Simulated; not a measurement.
Structures of equal composition on the (113) surface of germanium: 1 pair of surface atoms bonded, P on one of 4 surface atoms, no caps; 1 pair of surface atoms bonded, P on one of 4 atoms under the surface, no caps. The slabs share one bottom face, and each structure is named by its start. These are constructed structures in small cells; real faces may alloy, dewet or reconstruct in larger ones, and not all known structures of the face are among them. Slabs of about 14 Å with all that they carry, Fermi-Dirac smearing of 0.025 eV. Bottom of the slabs: built like the top, H on every dangling bond, free. Relaxed from the named starts with such symmetry as they have, on meshes of like density; energies extrapolated to zero smearing; no spin-orbit coupling, no U. Spin-polarised runs, if any, are marked in brackets, and their order is one that fits the cell; the others ran without spin. Where a second, spin-polarised start was run, the lower counts.

Computed with PBE (plane waves to 420 eV, PAW).

Problem. Put the candidates in order of energy per 1x1 cell, lowest first, for PBE.

Solution. 1 pair of surface atoms bonded, P on one of 4 surface atoms, no caps (0.000 eV [spin start, no net moment], no gap over 0.04 eV on the mesh), 1 pair of surface atoms bonded, P on one of 4 atoms under the surface, no caps (0.201 eV [spin start, no net moment], no gap over 0.04 eV on the mesh)
